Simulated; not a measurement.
Formation energy of the localised charge states of Si on the B site + N vacancy in zinc-blende BN (start: the B site; N 1.57 Å away; 64-site cell, 2×2×2 shifted sampling) against the Fermi level, N-rich (Δμ(B) = -2.35 eV, Δμ(N) = 0.00 eV, Δμ(Si) = -2.47 eV, bounded by beta Si3N4; only phases computed here count, gases as isolated molecules at 0 K). These are PBE, PAW (plane waves to 420 eV) values and carry that method's errors.

Charges with a result: +2, +1, 0, −1. Others weren't obtained, and one of them could lie lower, also by skipping a charge.

Set-up: 64-site cell; 2×2×2 shifted k-points; host gap 4.46 eV; charged states image-corrected; corrections reach 1.2 eV, so highly charged states may be off by several tenths.

| E_F − E_VBM (eV) | q = +2 | q = +1 | q = 0 | q = −1 |
|---|---|---|---|---|
| 0.00 | 4.23 | 6.05 | 8.19 | 11.25 |
| 0.56 | 5.34 | 6.61 | 8.19 | 10.69 |
| 1.12 | 6.46 | 7.17 | 8.19 | 10.14 |
| 1.67 | 7.58 | 7.72 | 8.19 | 9.58 |
| 2.23 | 8.69 | 8.28 | 8.19 | 9.02 |
| 2.79 | 9.81 | 8.84 | 8.19 | 8.46 |
| 3.35 | 10.92 | 9.40 | 8.19 | 7.90 |
| 3.90 | 12.04 | 9.96 | 8.19 | 7.35 |
| 4.46 | 13.15 | 10.51 | 8.19 | 6.79 |

Crossings of the lowest lines: (+2/+1) at 1.82 eV; (+1/0) at 2.14 eV; (0/−1) at 3.06 eV.
